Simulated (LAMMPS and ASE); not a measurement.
Interatomic potentials scored against PBE, large cores on Se, Te, I, Au, Hg on 5 thermal frames of Au (fcc), 32 atoms, from DFT MD at 300 K and 2 GPa (started from the crystal; by its diffusion the run was solid).

Reference: DFT, PBE, plane waves, the unnamed code's default PAW set, large cores on Se, Te, I, Au, Hg, run with the unnamed code on a 2x2x2 k-point mesh shifted by half a step, whose own sampling error enters the misses; rms force 0.39 eV/Å, static pressure 2.0 GPa, which carries the basis error of a finite cutoff. Potentials ran in LAMMPS and ASE. The MPtrj networks were trained on PBE and PBE+U, and their training set holds relaxations of crystals, many of these compositions among them. Potentials trained on another functional, or fitted to measurement, also carry the gap between that and the reference.

- CHGNet r2SCAN: CHGNet transfer-learned on r2SCAN data
- EMT: effective-medium theory as shipped with ASE
- EAM-type universal-3 set of Foiles, Baskes and Daw: classical MD, LAMMPS pair style eam, the elements' _u3.eam files (universal-3 set of Foiles, Baskes and Daw)
- MEAM library.meam-Au: classical MD, LAMMPS pair style meam, file library.meam (library.meam-Au)
- SevenNet-0: SevenNet-0, trained on MPtrj
- SevenNet-l3i5: SevenNet-l3i5, trained on MPtrj
- fitted Lennard-Jones: Lennard-Jones 12-6 pair potential, with sigma and epsilon fitted to these very forces
- CHGNet 0.3.0: CHGNet 0.3.0, trained on MPtrj (PBE and PBE+U)

Q: Order CHGNet r2SCAN, EMT, EAM-type universal-3 set of Foiles, Baskes and Daw, MEAM library.meam-Au, SevenNet-0 by force error, lowest first.

A: SevenNet-0 (0.071 eV/Å), EAM-type universal-3 set of Foiles, Baskes and Daw (0.16 eV/Å), EMT (0.22 eV/Å), CHGNet r2SCAN (0.30 eV/Å), MEAM library.meam-Au (0.44 eV/Å)
